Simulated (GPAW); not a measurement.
## Quick settings and what they miss: a sheet of PbO (4 atoms in the cell)

Self-consistent single point.

```xyz
4
Lattice="3.9645 0.0000 0.0000 0.0000 3.9645 0.0000 0.0000 0.0000 16.3659" Properties=species:S:1:pos:R:3 pbc="T T T"
Pb     2.0015     0.0181     9.3339
Pb     0.0130     2.0000     7.0233
O      0.0005    -0.0484     8.1853
O      1.9495     1.9948     8.1893
```

Method of the run: PBE, GPAW PAW datasets PBE (gpaw-data 1.0.1) (plane waves; GPAW 25.7.0).

Base settings: mode = pw; ecut = 950 eV; xc = PBE; kpts = 5 5 1; mesh shift (steps) = 0 0 0; occupations.name = fermi-dirac; occupations.width = 0.05 eV; nbands = -8; convergence.density = 1e-05 e/electron; convergence.energy = 1e-05 eV/electron; symmetry.symmorphic = false; symmetry.tolerance = 0.0005.

Tight run (finer mesh or higher cutoff; not a proven limit): ecut: 950 eV → 1330 eV; kpts: 5 5 1 → 7 7 1; nbands: -8 → -4; convergence.density: 1e-05 e/electron → 3e-07 e/electron; convergence.energy: 1e-05 eV/electron → 3e-11 eV/electron; convergence.eigenstates: default → 3e-15; convergence.bands: default → -2. It gave top of the valence band (on the code's own zero) -1.60 eV; gap on the k-point mesh 2.55 eV; pressure averaged over the cell with its vacuum 1.73 GPa; largest force (vector length) 1.225 eV/Å.

Quick runs, as changes from the base:
- A: the base itself
- B: ecut: 950 eV → 570 eV; kpts: 5 5 1 → 1 1 1; nbands: -8 → -4; convergence.bands: default → -2
- C: ecut: 950 eV → 475 eV; kpts: 5 5 1 → 4 4 1; nbands: -8 → -4; convergence.bands: default → -2
- D: ecut: 950 eV → 760 eV; kpts: 5 5 1 → 2 2 1; occupations.width: 0.05 eV → 0.136 eV; nbands: -8 → -4; convergence.bands: default → -2
- E: ecut: 950 eV → 475 eV; xc: PBE → LDA; kpts: 5 5 1 → 2 2 1; occupations.width: 0.05 eV → 0.5 eV; nbands: -8 → -4; convergence.bands: default → -2; potentials: GPAW PAW datasets LDA (gpaw-data 1.0.1) [LDA (Perdew-Wang 92)]

Energies are extrapolated to zero smearing width, which holds to low order in the width alone.

Dashes: gap of A, B, left out as unsure on this mesh or at this smearing; time of B, E, under 30 s; energy of E, another energy zero.

Gaps are read on each run's own mesh, which may miss the band edges.

† marks runs with another functional, U, potentials or spin treatment: their distance from the tight run is not a convergence error alone.

The count of work is k-points × plane waves × bands × iterations; it is no time. Core times come from one kind of shared machine and are given to one figure; runs under 30 s give none.

The starting cell was generated: these elements placed on a structure prototype, without a prior relaxation; it need not be a known phase or ordering of this composition. Its atoms were displaced at random. Spin-orbit coupling is off. In the base run, forces exceed 1 eV/Å.

| run | energy less tight (meV/atom) | largest miss in a force vector (eV/Å) | gap on the mesh less tight (eV) | count of work / tight | core time / tight (rough) |
|---|---|---|---|---|---|
| A | 0.5 | 0.002 | – | 0.15 | 0.1 |
| B | 814.8 | 0.490 | – | 0.0023 | – |
| C | 310.6 | 0.039 | -0.011 | 0.031 | 0.02 |
| D | 31.2 | 0.037 | -0.001 | 0.031 | 0.05 |
| E† | – | 0.851 | -0.077 | 0.016 | – |

Among the runs at the tight run's level, the energy misses run from 0.5 to 814.8 meV/atom.

Left out of this page: 1 run of the series outside the window shown, repeating another row's setting, or not comparable.
